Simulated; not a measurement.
Consider Mg in the hcp (Mg type) structure (space group P6_3/mmc, No. 194; relaxed with 0.1 eV smearing).

```
CELL_PARAMETERS angstrom
      3.19522     0.00000     0.00000
     -1.59761     2.76714     0.00000
      0.00000     0.00000     5.19658
ATOMIC_POSITIONS crystal
  Mg 0.33333 0.66667 0.75000
  Mg 0.66667 0.33333 0.25000
```

Cartesian axes are those of the cell as printed.

All numbers come from an electronic-structure code, PBE, PAW, cutoff 420 eV, no spin-orbit coupling.

For the base:

| Quantity | Value |
|---|---|
| Shortest interatomic distance | 3.187 Å |
| Band gap | zero |

One thing is altered: the symmetric strain tensor [0.0021 0.0067 -0.0102; 0.0067 -0.0098 0.0120; -0.0102 0.0120 -0.0019], atoms relaxed at fixed cell.

Task: Estimate the effect on the stress.

Result: The stress (xx, yy, zz, yz, xz, xy; compression positive) comes out as (0.2, 0.7, 0.3, -0.4, 0.4, -0.3) GPa.

Task: Estimate the effect on the energy relative to the base.

Result: The energy goes up by 2.0 meV/atom.

Task: How does this affect the shortest interatomic distance?

Result: The shortest interatomic distance drops by 0.051 Å (3.187 Å → 3.136 Å).

Task: What happens to the band gap?

Result: The band gap stays zero.

Stability against distortions was not tested.
